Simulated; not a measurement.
Amorphous Si$_{24}$O$_{48}$Mo, 73 atoms at 2.31 g/cm³, one PBE-relaxed geometry, zone centre. Methods: PBE, scalar-relativistic without spin-orbit coupling; r2SCAN, scalar-relativistic without spin-orbit coupling; HSE06, scalar-relativistic without spin-orbit coupling. Plane waves to 420 eV (r2SCAN 500 eV); exact exchange is cut at the cell's faces. PBE at the zone centre was run without spin polarisation. r2SCAN and HSE06 were run with it and ended with no net moment, though r2SCAN kept small opposed spin densities (0.41 μB in absolute value). Whether another spin state lies lower was not checked, so the differences between functionals hold for these states only. The usual formal charges leave 6 electrons over, so the level spacing at the Fermi energy parts defect or band states and needn't be the band gap. At PBE the levels at the filled edge of the gap are localised (band-tail or defect states). The spacing changes strongly with the k-mesh, so it is a value of this cell and mesh.

It comes from a melt-quench run on a machine-learned potential (CHGNet), relaxed afterwards by DFT. O atoms were pushed apart under 1.9 Å during the dynamics, to hinder bonds among them. The hot cell started wider than the set density and was brought back towards it in steps. It is the lowest in DFT energy of 2 quenches. It is a model cell: composition and starting density were chosen by hand, and all elements were melted together. No dispersion term was used. Its density started from a set value of 2.31 and ended at 2.31 g/cm³. The simulated quench (nominally 400 K/ps over its main leg) is rapid and tends to freeze in more defects than a deposited or slowly cooled glass has. One small periodic cell is one sample of the glass; other quenches scatter about these values. The volume was held where the preparation left it, at a PBE pressure of 0.9 GPa. Stress components on the final sampling reach 1.2 GPa. On a 2×2×2 Γ-centred mesh force components of up to 0.20 eV/Å stay, since the relaxation ran on the zone centre alone.

The relaxation ran on the zone centre alone. At PBE the level spacing at the Fermi energy is 0.19 eV on a 2×2×2 Γ-centred mesh, and the spacing at the zone centre alone 0.50 eV.

### Question
What zone-centre spacing does r2SCAN give, roughly?

### Answer
0.62 eV (+0.12 eV against PBE).

### Question
What zone-centre spacing does HSE06 give, roughly?

### Answer
1.07 eV (+0.57 eV against PBE).

The highest filled and the lowest empty state spread over these numbers of atoms (participation numbers): PBE: 2.4 and 23.1; r2SCAN: 2.2 and 29.4; HSE06: 1.8 and 30.5.
